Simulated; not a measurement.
## Point defects in BeO

Consider an 8-atom supercell of BeO in the wurtzite structure (space group P6_3mc, No. 186; a = 2.690 Å, c = 4.370 Å) at its relaxed geometry.

One neutral defect a cell, atoms relaxed at fixed cell.

Computed with r2SCAN, PAW, 500 eV (no SOC).

```tsv
case	pressure	largest displacement of a host atom from its site in the perfect cell
perfect supercell	0.0 GPa	–
O interstitial (started 1.72 Å from the nearest host atom)	…	…
O interstitial (started 1.65 Å from the nearest host atom), symmetric start	52.0 GPa	0.53 Å
S on a O site	…	0.34 Å
O vacancy, symmetric start	-6.3 GPa	0.04 Å
Be vacancy	6.2 GPa	0.26 Å
```

### Question
Complete the table.

### Answer

- O interstitial (started 1.72 Å from the nearest host atom), pressure: 45.4 GPa
- O interstitial (started 1.72 Å from the nearest host atom), largest displacement of a host atom from its site in the perfect cell: 1.12 Å
- S on a O site, pressure: 58.1 GPa

Perfect BeO is non-magnetic; the defect cells were run spin-polarised, and their magnetic state is the one reached from the starting moments. In so small a cell the defect repeats every few ångströms: this is an ordered compound, not a dilute defect. A case with no gap was solved on a k-mesh chosen for an insulator, which is coarse for it. Defects with a symmetric start kept the site's symmetry and may sit on a saddle; the others started slightly shaken. Starting moments died away, wholly or in part, for O interstitial (started 1.72 Å from the nearest host atom), S on a O site and O vacancy; another magnetic solution may exist.
